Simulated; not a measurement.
A 65-atom cell of Na interstitial in zinc-blende CdTe, charge +1, off equilibrium (a step of a relaxation). Method: PBE, PAW (plane waves to 420 eV). 2×2×2 shifted k-points, no spin polarisation. The relaxation began from host sites, with small random moves. Other starts of this defect can end lower.

```
65
Lattice="13.240 0.000 0.000 0.000 0.000 -13.240 0.000 13.240 0.000" Properties=species:S:1:pos:R:3 pbc="T T T"
Cd    -0.004     0.004     0.007
Cd    -0.008     3.253    -3.292
Cd     3.270     3.303    -0.044
Cd     3.334     0.036    -3.268
Te     1.680     5.002    -1.615
Te     1.652     1.701    -5.003
Te     4.959     1.640    -1.713
Te     5.011     4.964    -5.003
Cd     0.002     6.613    -0.005
Cd     0.005     9.935    -3.305
Cd     3.312     9.930    -0.009
Cd     3.360     6.653    -3.301
Te     1.651    11.581    -1.662
Te     1.657     8.267    -4.967
Te     4.958     8.281    -1.654
Te     4.957    11.588    -4.963
Cd    -0.006    -0.004    -6.625
Cd     0.001     3.313    -9.938
Cd     3.347     3.337    -6.581
Cd     3.309    -0.002    -9.921
Te     1.662     4.962    -8.280
Te     1.647     1.655   -11.589
Te     4.971     1.660    -8.270
Te     4.962     4.963   -11.593
Cd    -0.005     6.625    -6.614
Cd    -0.008     9.933    -9.929
Cd     3.311     9.923    -6.626
Cd     3.310     6.614    -9.936
Te     1.648    11.580    -8.278
Te     1.661     8.280   -11.580
Te     4.969     8.268    -8.272
Te     4.969    11.581   -11.592
Cd     6.629    -0.002     0.000
Cd     6.672     3.299    -3.338
Cd     9.924     3.309    -0.007
Cd     9.928     0.004    -3.318
Te     8.276     4.972    -1.649
Te     8.266     1.653    -4.965
Te    11.578     1.652    -1.659
Te    11.577     4.968    -4.968
Cd     6.614     6.615     0.005
Cd     6.614     9.936    -3.306
Cd     9.927     9.938    -0.003
Cd     9.938     6.624    -3.311
Te     8.271    11.584    -1.647
Te     8.273     8.277    -4.974
Te    11.577     8.275    -1.659
Te    11.579    11.578    -4.964
Cd     6.618     0.003    -6.612
Cd     6.627     3.304    -9.931
Cd     9.926     3.304    -6.614
Cd     9.922    -0.001    -9.925
Te     8.280     4.968    -8.269
Te     8.283     1.655   -11.581
Te    11.587     1.660    -8.268
Te    11.581     4.973   -11.583
Cd     6.621     6.611    -6.619
Cd     6.619     9.928    -9.939
Cd     9.927     9.922    -6.621
Cd     9.923     6.620    -9.936
Te     8.273    11.587    -8.284
Te     8.277     8.272   -11.577
Te    11.576     8.275    -8.272
Te    11.591    11.581   -11.590
Na     3.290     3.342    -3.264
```

Problem. Which atoms (counted from 1) feel the largest forces, and how much energy is released by the end of this relaxation?

Solution. 
| atom | Fx | Fy | Fz | size (eV/Å) |
|---|---|---|---|---|
| Te7 | 0.50 | 0.00 | 0.60 | 0.78 |
| Cd4 | -0.29 | -0.63 | -0.34 | 0.77 |
| Cd3 | 0.21 | -0.07 | 0.64 | 0.68 |
| Cd19 | -0.08 | -0.02 | -0.67 | 0.67 |
Relaxation lowers the energy by 0.35 eV.
